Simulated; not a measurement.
A run: KNbO3 with a change (holes 7.0×10^21 cm⁻³); PBEsol (PAW; 420 eV plane waves; spin-orbit coupling left out).

Input:

Input:
```yaml
crystal:
  lattice:
    - [3.9864880251, 0, 0]
    - [0, 3.9864880251, 0]
    - [0, 0, 3.9864880251]
  atoms:
    - { symbol: K, position: [0, 0, 0] }
    - { symbol: Nb, position: [0.5, 0.5, 0.5] }
    - { symbol: O, position: [0, 0.5, 0.5] }
    - { symbol: O, position: [0.5, 0.5, 0] }
    - { symbol: O, position: [0.5, 0, 0.5] }
basis: { ecutwfc: 420, ecutrho_ratio: 4, xc_grid: 2, fft_grid_basis: typed }
kpoints: { mp_grid: { grid: [12, 12, 12] } }
hamiltonian:
  xc: pbesol
  dispersion: none
  pseudopotentials: { kind: paw }
total_charge: 0.443475
scf: { occupations: { method: fermi_dirac, width: 0.0259 }, convergence: { dr2_threshold: 0.0000000005 } }
relax: { f_tol: 0.005, max_steps: 30 }
output: { forces: true, stress: true }
checkpoint: { write: state.ck, write_every: 1000 }
```

Output (explanatory and most iteration lines left out):

```
Relaxation: its limit of steps is 30 (relax.max_steps)
Pseudopotential: K, paw, valence charge 9
Pseudopotential: Nb, paw, valence charge 13
Pseudopotential: O, paw, valence charge 6
Crystal: 5 atoms, lattice volume = 63.354 Å³
Basis set: ecut = 420 eV, 1237 PW (Γ), exchange–correlation on 54×54×54 points (8 copies of the dense FFT grid, shifted against one another)
Bands: 25, of which v1, the nominal top of the filled ones, is band 20 counted from 1 (19 counted from 0)
Symmetry: 48 space group operations
Space group: Pm-3m (ITA 221), of the structure as read, at distance tolerance 4.0e-5 Å
k-points: 84 of 1728
Functional: x = pbesol(κ = 0.804, μ = 0.12345679012345678), c = pbesol(β = 0.046)
SCF iter   1: F=—  HF=-7703.041388 eV  |F-HF|=—  |Δ(HF+E_count)|=         —  Δρ=2.43e-2  dr2=5.03e-1  ethr=1.77e-3  ⟨swp⟩=6.2  Hψ=10355  notcnv=0
SCF iter   2: F=—  HF=-7703.406662 eV  |F-HF|=—  |Δ(HF+E_count)|=   3.65e-1  Δρ=4.84e-2  dr2=1.90e0  ethr=1.27e-3  ⟨swp⟩=3.0  Hψ=5114  notcnv=0  defer=84  recentre
SCF 1 converged in 8 iterations: F = -7702.920720 eV  dr2 = 8.36e-12
relax step   1: F+E_penalty+E_count = -7702.92072005 eV  Δ(F+E_penalty+E_count) = +0.000e0 eV  max|allowed force component| = 3.266e-29 eV/Å  Δτ_max = 0.0000 Å  (8 SCF iters, accepted)
SCF converged after 8 iterations
Free energy (F): -7702.920720 eV
Internal energy: -7702.915254 eV  (E = F + TS)
E sigma→0 (E₀):  -7702.917987 eV
Entropy (-TS):   -0.005466 eV (-1.093 meV/atom)
Fermi energy:    7.894106 eV
--- Forces (eV/Å), atoms counted from 1 ---
  atom   1  K      0.00000000    -0.00000000     0.00000000
  atom   2  Nb     0.00000000    -0.00000000     0.00000000
  atom   3  O      0.00000000    -0.00000000    -0.00000000
  atom   4  O      0.00000000    -0.00000000     0.00000000
  atom   5  O     -0.00000000    -0.00000000     0.00000000
--- Stress (GPa, compression-positive) ---
        5.479664       0.000000       0.000000
        0.000000       5.479664      -0.000000
        0.000000      -0.000000       5.479664
  P = ⅓ Tr σ = 5.4797 GPa (54.797 kbar)
--- Relaxed structure (1 steps of the walk, 1 accepted, 0 SCFs on fresh bases) ---
  atoms:
    - { symbol: K, position: [0.0, 0.0, 0.0] }
    - { symbol: Nb, position: [0.5, 0.5, 0.5] }
    - { symbol: O, position: [0.0, 0.5, 0.5] }
    - { symbol: O, position: [0.5, 0.5, 0.0] }
    - { symbol: O, position: [0.5, 0.0, 0.5] }
```

Carriers are added with a uniform compensating background; total energy and stress of such cells depend on the potential's zero and are not compared; many-body gap narrowing is missing at this level. Whether these cells are dynamically stable was not tested. The cell was made from KNbO3 in the cubic perovskite structure (space group Pm-3m, No. 221) by this change: holes 7.0×10^21 cm⁻³. Many cubic perovskites are stable only at high temperature; tilts and polar distortions were not tested. This is not the structure that KNbO3 has at room temperature and ambient pressure.
